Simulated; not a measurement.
```xyz
16
Lattice="3.2181 0.0000 0.0000 0.0000 5.2437 0.0000 0.0000 0.0000 12.3304" Properties=species:S:1:pos:R:3 pbc="T T T"
Ga     0.0000    -0.0285    -0.0122
N      0.0000     1.9297     0.0771
Ga     1.6091     2.5953     0.9829
N      1.6091     4.5610     0.9178
Ga     1.6091    -0.0266     2.7742
N      1.6091     1.9392     2.8394
Ga     0.0000     2.5934     3.7694
N      0.0000     4.5516     3.6801
In     0.0000    -0.0483     5.7398
N      0.0000     2.0886     5.6455
In     1.6091     2.5678     6.9636
N      1.6091     4.7084     7.0443
In     1.6091    -0.0540     9.1240
N      1.6091     2.0865     9.0433
In     0.0000     2.5736    10.3478
N      0.0000     4.7105    10.4421
```

Method: PBE (plane waves to 420 eV, PAW). Spin–orbit coupling is left out; PBE gaps are too small against experiment. Its k-point mesh 10×6×3, Fermi–Dirac width 0.01 eV.

This cell holds two materials in layers. Name them, and give its gap.

A (10-10) superlattice of 2 layers of GaN and 2 of InN (both in the wurtzite type), in-plane lattice that of GaN; the cell holds Ga4N8In4.
| Property | Value |
|---|---|
| PBE gap of the superlattice over the mesh and listed points off it | 0.24 eV |
